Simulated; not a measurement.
The parent structure is TiO₂ in the rutile structure (space group P4_2/mnm, No. 136; a = 4.548 Å, c = 2.917 Å). Axes: x, y, z lie along a, b, c of the conventional cell.

Computed with LDA (PAW, no spin-orbit coupling).

For the base:

| Property | Result |
|---|---|
| Pressure | 0.0 kbar |
| Width of the top valence band | 1.70 eV |
| Band gap | 1.86 eV |

Now apply this change: biaxial strain +2.40 %, plane normal [001], relaxed out of plane (Cartesian); in-plane vectors clamped, the third vector and the atoms free.

Problem. Predict the new out-of-plane strain.

Solution. The out-of-plane strain amounts to -1.42 %.

Problem. What does the calculation give for the pressure after the change?

Solution. The pressure (mean of the normal stresses, compression positive) goes from zero to -58.6 kbar.

Problem. How does this affect the width of the top valence band?

Solution. The width of the top valence band falls by 0.13 eV (1.70 eV → 1.57 eV).

Problem. How does this affect the band gap?

Solution. The band gap rises by 0.05 eV to 1.91 eV.

Whether these cells are dynamically stable was not tested. All final runs are without spin polarisation.
